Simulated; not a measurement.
Cell of ZrS2 on ZrSe2 (ZrSe2 octahedral (1T); ZrS2 octahedral (1T); with Se of the lower layer towards S of the upper; facing S atop Se, which symmetry holds and which is mostly a maximum against sliding; layers strained to one cell), atoms relaxed in a fixed cell:

```yaml
crystal:
  lattice:
    - [3.75505, 0.00000, 0.00000]
    - [-1.87752, 3.25197, 0.00000]
    - [0.00000, 0.00000, 27.16000]
  atoms:
    - { symbol: Se, position: [0.66667, 0.33333, 0.32569] }
    - { symbol: Zr, position: [0.00000, 0.00000, 0.38440] }
    - { symbol: Se, position: [0.33333, 0.66667, 0.44285] }
    - { symbol: S, position: [0.33333, 0.66667, 0.56876] }
    - { symbol: Zr, position: [0.00000, 0.00000, 0.62042] }
    - { symbol: S, position: [0.66667, 0.33333, 0.67224] }
```

These are PBE+D3(BJ) (plane waves to 420 eV, PAW) values and carry that method's errors. Spin–orbit coupling is left out. Its k-point mesh 9×9×1, Fermi–Dirac width 0.01 eV. A dipole correction is on.

### Question
Give the plane-averaged electrostatic potential energy of an electron along the normal (the smooth PAW potential), about its mean over the cell, from 5 Å under the lowest atom to 5 Å over the highest.

### Answer
(z (Å), V (eV)): (3.961, 3.89); (4.102, 3.89); (4.244, 3.89); (4.385, 3.89); (4.668, 3.89); (4.810, 3.89); (4.951, 3.89); (5.092, 3.89); (5.234, 3.89); (5.375, 3.89); (5.517, 3.89); (5.800, 3.89); (5.941, 3.89); (6.083, 3.88); (6.224, 3.88); (6.366, 3.87); (6.507, 3.86); (6.649, 3.84); (6.931, 3.77); (7.073, 3.70); (7.214, 3.59); (7.356, 3.42); (7.497, 3.17); (7.639, 2.78); (7.780, 2.17); (8.063, -0.33); (8.205, -1.71); (8.346, -2.66); (8.487, -3.26); (8.629, -3.69); (8.770, -4.06); (8.912, -4.43); (9.195, -5.32); (9.336, -5.84); (9.478, -6.33); (9.619, -6.84); (9.761, -7.78); (9.902, -9.45); (10.044, -11.47); (10.326, -14.38); (10.468, -14.66); (10.609, -14.04); (10.751, -12.64); (10.892, -10.74); (11.034, -8.80); (11.175, -7.44); (11.458, -6.24); (11.600, -5.71); (11.741, -5.19); (11.882, -4.73); (12.024, -4.33); (12.165, -3.97); (12.307, -3.58); (12.590, -2.38); (12.731, -1.24); (12.873, 0.23); (13.014, 1.55); (13.156, 2.36); (13.297, 2.84); (13.439, 3.14); (13.721, 3.40); (13.863, 3.40); (14.004, 3.32); (14.146, 3.13); (14.287, 2.80); (14.429, 2.26); (14.570, 1.39); (14.853, -1.91); (14.995, -3.77); (15.136, -5.18); (15.277, -6.13); (15.419, -6.82); (15.560, -7.39); (15.702, -7.84); (15.985, -8.25); (16.126, -8.65); (16.268, -9.75); (16.409, -11.44); (16.551, -13.17); (16.692, -14.43); (16.834, -14.95); (17.116, -13.50); (17.258, -11.83); (17.399, -10.05); (17.541, -8.75); (17.682, -8.19); (17.824, -8.06); (17.965, -7.85); (18.248, -6.92); (18.390, -6.26); (18.531, -5.40); (18.672, -4.12); (18.814, -2.35); (18.955, -0.40); (19.097, 1.18); (19.380, 2.83); (19.521, 3.23); (19.663, 3.49); (19.804, 3.65); (19.946, 3.76); (20.087, 3.83); (20.229, 3.87); (20.511, 3.91); (20.653, 3.92); (20.794, 3.93); (20.936, 3.94); (21.077, 3.94); (21.219, 3.94); (21.360, 3.94); (21.643, 3.94); (21.785, 3.94); (21.926, 3.94); (22.067, 3.94); (22.209, 3.94); (22.350, 3.94); (22.492, 3.94); (22.775, 3.94); (22.916, 3.94); (23.058, 3.94); (23.199, 3.94)
